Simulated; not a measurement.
**LiCl, response to strain**

Start from LiCl in the rock salt structure (space group Fm-3m, No. 225; a = 5.064 Å).

Strains are applied to the cell and any free atomic positions relax.

The values are results of DFT with PBEsol, PAW potentials and a 420 eV plane-wave cutoff, scalar-relativistic without spin-orbit coupling, not measurements.

Computed cases, in order: isotropic strain −3.00 %; isotropic strain −2.50 %; isotropic strain −2.00 %; isotropic strain −1.50 %; isotropic strain −1.00 %; isotropic strain −0.50 %; the unstrained base; isotropic strain +0.50 %; isotropic strain +1.00 %; isotropic strain +1.50 %; isotropic strain +2.00 %; isotropic strain +2.50 %; isotropic strain +3.00 %.

Question: Between which two neighbouring cases does the gap turn between direct and indirect?

Answer: Between isotropic strain −1.50 % (6.61 eV, indirect, Γ → L) and isotropic strain −1.00 % (6.53 eV, direct at Γ). The whole series: isotropic strain −3.00 %: 6.65 eV, indirect, K–Γ (78 % along) → L; isotropic strain −2.50 %: 6.64 eV, indirect, Γ → L; isotropic strain −2.00 %: 6.63 eV, indirect, Γ → L; isotropic strain −1.50 %: 6.61 eV, indirect, Γ → L; isotropic strain −1.00 %: 6.53 eV, direct at Γ; isotropic strain −0.50 %: 6.44 eV, direct at Γ; the unstrained base: 6.35 eV, direct at Γ; isotropic strain +0.50 %: 6.26 eV, direct at Γ; isotropic strain +1.00 %: 6.17 eV, direct at Γ; isotropic strain +1.50 %: 6.09 eV, direct at Γ; isotropic strain +2.00 %: 6.01 eV, direct at Γ; isotropic strain +2.50 %: 5.93 eV, direct at Γ; isotropic strain +3.00 %: 5.85 eV, direct at Γ.

The valence band is very flat around Γ: in the unstrained base its top lies slightly off Γ, on the line to K, only about 4 meV above the level at Γ. Such a gap is counted as direct here; the turn comes from the conduction band minimum moving between Γ and L.

Semilocal Kohn–Sham gaps tend to fall short of experiment. No phonon test of stability was made.
